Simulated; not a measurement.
A structure of (AlN)6/(GaN)6 zinc blende (001) superlattice on AlN -2.0% (AlN and GaN held in this type, which need not be the stable form) off equilibrium:

```yaml
crystal:
  lattice:
    - [3.05120, 0.00000, 0.00000]
    - [0.00000, 3.05120, 0.00000]
    - [0.00000, 0.00000, 27.55386]
  atoms:
    - { symbol: Al, position: [0.00000, 0.00000, 0.00000] }
    - { symbol: N, position: [0.50000, 0.00000, 0.04051] }
    - { symbol: Al, position: [0.50000, 0.50000, 0.08102] }
    - { symbol: N, position: [0.00000, 0.50000, 0.12153] }
    - { symbol: Al, position: [0.00000, 0.00000, 0.16204] }
    - { symbol: N, position: [0.50000, 0.00000, 0.20255] }
    - { symbol: Al, position: [0.50000, 0.50000, 0.24305] }
    - { symbol: N, position: [0.00000, 0.50000, 0.28356] }
    - { symbol: Al, position: [0.00000, 0.00000, 0.32407] }
    - { symbol: N, position: [0.50000, 0.00000, 0.36458] }
    - { symbol: Al, position: [0.50000, 0.50000, 0.40509] }
    - { symbol: N, position: [0.00000, 0.50000, 0.44560] }
    - { symbol: Ga, position: [0.00000, 0.00000, 0.48842] }
    - { symbol: N, position: [0.50000, 0.00000, 0.53125] }
    - { symbol: Ga, position: [0.50000, 0.50000, 0.57407] }
    - { symbol: N, position: [0.00000, 0.50000, 0.61690] }
    - { symbol: Ga, position: [0.00000, 0.00000, 0.65972] }
    - { symbol: N, position: [0.50000, 0.00000, 0.70255] }
    - { symbol: Ga, position: [0.50000, 0.50000, 0.74537] }
    - { symbol: N, position: [0.00000, 0.50000, 0.78819] }
    - { symbol: Ga, position: [0.00000, 0.00000, 0.83102] }
    - { symbol: N, position: [0.50000, 0.00000, 0.87384] }
    - { symbol: Ga, position: [0.50000, 0.50000, 0.91667] }
    - { symbol: N, position: [0.00000, 0.50000, 0.95949] }
```

Computed with PBE (plane waves to 420 eV, PAW). No spin–orbit coupling. Its k-point mesh 8×8×1, Fermi–Dirac width 0.01 eV.

Question: What forces act on the atoms (eV/Å, in the order given), and what is the pressure?

Answer: 
```tsv
atom	Fx	Fy	Fz
Al1	0.000	0.000	-0.160
N2	0.000	0.000	-0.018
Al3	0.000	0.000	0.000
N4	0.000	0.000	0.000
Al5	0.000	0.000	0.000
N6	0.000	0.000	0.000
Al7	0.000	0.000	0.000
N8	0.000	0.000	0.000
Al9	0.000	0.000	0.000
N10	0.000	0.000	0.018
Al11	0.000	0.000	0.160
N12	0.000	0.000	-0.443
Ga13	0.000	0.000	0.116
N14	0.000	0.000	0.018
Ga15	0.000	0.000	-0.002
N16	0.000	0.000	-0.001
Ga17	0.000	0.000	0.000
N18	0.000	0.000	0.000
Ga19	0.000	0.000	0.000
N20	0.000	0.000	0.001
Ga21	0.000	0.000	0.002
N22	0.000	0.000	-0.018
Ga23	0.000	0.000	-0.116
N24	0.000	0.000	0.443
```

Pressure: 9.28 GPa.
